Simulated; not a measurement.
Start of a relaxation of (CsSnBr3)7/(CsGeI3)3 cubic perovskite (001) superlattice on CsSnBr3 (CsSnBr3 and CsGeI3 held in this type, which need not be the stable form; untilted, as the cell's symmetry holds it, where a distortion can lie lower):

```
CELL_PARAMETERS angstrom
      5.89000     0.00000     0.00000
      0.00000     5.89000     0.00000
      0.00000     0.00000    59.41000
ATOMIC_POSITIONS crystal
  Cs 0.00000 0.00000 0.00000
  Br 0.50000 0.50000 0.00000
  Sn 0.50000 0.50000 0.04957
  Br 0.50000 0.00000 0.04957
  Br 0.00000 0.50000 0.04957
  Cs 0.00000 0.00000 0.09914
  Br 0.50000 0.50000 0.09914
  Sn 0.50000 0.50000 0.14871
  Br 0.50000 0.00000 0.14871
  Br 0.00000 0.50000 0.14871
  Cs 0.00000 0.00000 0.19828
  Br 0.50000 0.50000 0.19828
  Sn 0.50000 0.50000 0.24785
  Br 0.50000 0.00000 0.24785
  Br 0.00000 0.50000 0.24785
  Cs 0.00000 0.00000 0.29742
  Br 0.50000 0.50000 0.29742
  Sn 0.50000 0.50000 0.34700
  Br 0.50000 0.00000 0.34700
  Br 0.00000 0.50000 0.34700
  Cs 0.00000 0.00000 0.39657
  Br 0.50000 0.50000 0.39657
  Sn 0.50000 0.50000 0.44614
  Br 0.50000 0.00000 0.44614
  Br 0.00000 0.50000 0.44614
  Cs 0.00000 0.00000 0.49571
  Br 0.50000 0.50000 0.49571
  Sn 0.50000 0.50000 0.54528
  Br 0.50000 0.00000 0.54528
  Br 0.00000 0.50000 0.54528
  Cs 0.00000 0.00000 0.59485
  Br 0.50000 0.50000 0.59485
  Sn 0.50000 0.50000 0.64442
  Br 0.50000 0.00000 0.64442
  Br 0.00000 0.50000 0.64442
  Cs 0.00000 0.00000 0.69471
  I  0.50000 0.50000 0.69471
  Ge 0.50000 0.50000 0.74571
  I  0.50000 0.00000 0.74571
  I  0.00000 0.50000 0.74571
  Cs 0.00000 0.00000 0.79671
  I  0.50000 0.50000 0.79671
  Ge 0.50000 0.50000 0.84771
  I  0.50000 0.00000 0.84771
  I  0.00000 0.50000 0.84771
  Cs 0.00000 0.00000 0.89871
  I  0.50000 0.50000 0.89871
  Ge 0.50000 0.50000 0.94971
  I  0.50000 0.00000 0.94971
  I  0.00000 0.50000 0.94971
```

The numbers are results of PBE (plane waves to 420 eV, PAW), not measurements. Spin–orbit coupling is left out. Its k-point mesh 5×5×1, Fermi–Dirac width 0.01 eV.

Held fixed: cell quantities a, b, angles; free forces relaxed under 0.02 eV/Å.

### Question
What does it relax into, and how much energy is released?

### Answer
The energy falls by 0.081 eV, and the end has space group P4mm, which the start had and the run cannot lower.

```
CELL_PARAMETERS angstrom
      5.89000     0.00000     0.00000
      0.00000     5.89000     0.00000
      0.00000     0.00000    59.38099
ATOMIC_POSITIONS crystal
  Cs 0.00000 0.00000 0.00144
  Br 0.50000 0.50000 0.99899
  Sn 0.50000 0.50000 0.04847
  Br 0.50000 0.00000 0.04929
  Br 0.00000 0.50000 0.04929
  Cs 0.00000 0.00000 0.09844
  Br 0.50000 0.50000 0.09809
  Sn 0.50000 0.50000 0.14768
  Br 0.50000 0.00000 0.14778
  Br 0.00000 0.50000 0.14778
  Cs 0.00000 0.00000 0.19737
  Br 0.50000 0.50000 0.19728
  Sn 0.50000 0.50000 0.24691
  Br 0.50000 0.00000 0.24690
  Br 0.00000 0.50000 0.24690
  Cs 0.00000 0.00000 0.29658
  Br 0.50000 0.50000 0.29651
  Sn 0.50000 0.50000 0.34614
  Br 0.50000 0.00000 0.34610
  Br 0.00000 0.50000 0.34610
  Cs 0.00000 0.00000 0.39589
  Br 0.50000 0.50000 0.39575
  Sn 0.50000 0.50000 0.44534
  Br 0.50000 0.00000 0.44528
  Br 0.00000 0.50000 0.44528
  Cs 0.00000 0.00000 0.49544
  Br 0.50000 0.50000 0.49502
  Sn 0.50000 0.50000 0.54442
  Br 0.50000 0.00000 0.54426
  Br 0.00000 0.50000 0.54426
  Cs 0.00000 0.00000 0.59528
  Br 0.50000 0.50000 0.59430
  Sn 0.50000 0.50000 0.64336
  Br 0.50000 0.00000 0.64263
  Br 0.00000 0.50000 0.64263
  Cs 0.00000 0.00000 0.69525
  I  0.50000 0.50000 0.69687
  Ge 0.50000 0.50000 0.74797
  I  0.50000 0.00000 0.74734
  I  0.00000 0.50000 0.74734
  Cs 0.00000 0.00000 0.79844
  I  0.50000 0.50000 0.79870
  Ge 0.50000 0.50000 0.84976
  I  0.50000 0.00000 0.84961
  I  0.00000 0.50000 0.84961
  Cs 0.00000 0.00000 0.90016
  I  0.50000 0.50000 0.90052
  Ge 0.50000 0.50000 0.95180
  I  0.50000 0.00000 0.95199
  I  0.00000 0.50000 0.95199
```
